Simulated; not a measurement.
# Effect of strain tensor (xx, yy, zz, yz, xz, xy) = (−0.39, +0.73, +0.42, −0.52, −2.39, +0.40) % on PbTe

The reference is PbTe in the rock salt structure (space group Fm-3m, No. 225; a = 6.569 Å). Axes: x, y, z lie along the cube axes.

Perturbation: strain tensor (xx, yy, zz, yz, xz, xy) = (−0.39, +0.73, +0.42, −0.52, −2.39, +0.40) %, atoms relaxed at fixed cell.

The values are results of Kohn–Sham DFT with the PBE functional, run with PAW and 420 eV plane waves, no spin-orbit coupling, earlier PAW set, not measurements. Γ-centred 9×9×9 mesh, Fermi–Dirac width 0.05 eV.

The volume per atom goes up by 0.25 Å³ (35.44 Å³ → 35.69 Å³) and the space group changes from Fm-3m (No. 225) to P-1 (No. 2). The shortest interatomic distance shrinks by 0.012 Å (3.285 Å → 3.273 Å) and the energy increases by 4.8 meV/atom. The pressure (mean of the normal stresses, compression positive) goes from zero to -0.27 GPa and the band gap shrinks by 0.26 eV to 0.57 eV. The gap character comes out as indirect, X → R and the valley order (the lowest conduction-band minima on the path, energy above the VBM, named in the base's zone) changes from L along ⟨111⟩ 0.83 eV; a point along ⟨110⟩, about 0.5 Å⁻¹ from Γ 1.37 eV; a point along ⟨100⟩, about 0.3 Å⁻¹ from Γ 1.81 eV to L along [111] 0.57 eV; L along [1-11] 0.58 eV; L along [1-1-1] 0.72 eV; L along [11-1] 0.83 eV. The stress (xx, yy, zz, yz, xz, xy; compression positive) is (0.37, -0.74, -0.42, 0.15, 0.68, -0.12) GPa.

Final structure:

```xyz
2
Lattice="-0.0654 3.2918 3.2816 3.1934 -0.0038 3.2200 3.2850 3.3218 -0.0954" Properties=species:S:1:pos:R:3 pbc="T T T"
Te     0.0000     0.0000     0.0000
Pb     3.2065     3.3049     3.2031
```

Spin-orbit coupling, missing from the scalar runs, can matter with Pb and Te. Whether these cells are dynamically stable was not tested. k-point labels follow each cell's own Brillouin zone.
